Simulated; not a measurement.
Reference: hypothetical litharge-type monolayer of SnSe (P4/nmm, not the puckered layer of the known compound), PBEsol, rigid bands (plane waves, PAW, scalar-relativistic); axes and stresses refer to this cell.

```
SnSe
1.0
    5.08264     0.00000     0.00000
    0.00000     5.08264     0.00000
    0.00000     0.00000    18.79633
Sn Se
2 2
Direct
  0.50000   0.00000   0.56505
  0.00000   0.50000   0.43495
  0.00000   0.00000   0.50000
  0.50000   0.50000   0.50000
```

The hole conductivity mass is 0.42 mₑ. The electron conductivity mass is 0.94 mₑ and the band gap is 1.07 eV.

Change: uniaxial strain yy +4 %, other axes clamped. What happens to hole conductivity mass, electron conductivity mass, band gap?

hole conductivity mass moves little, to 0.42 mₑ; electron conductivity mass decreases to 0.62 mₑ; band gap moves little, to 1.07 eV.

Change: uniaxial strain yy -2 %, other axes clamped. What happens to hole conductivity mass, electron conductivity mass, band gap?

hole conductivity mass drops to 0.27 mₑ; electron conductivity mass rises to 1.10 mₑ; band gap shrinks to 0.95 eV.

Masses are for dilute carriers at 300 K, harmonic means over directions unless an axis is named. Spin-orbit coupling is left out unless a row names it; including it could change the hole values. The structure type is held under load, also where the real crystal would transform.
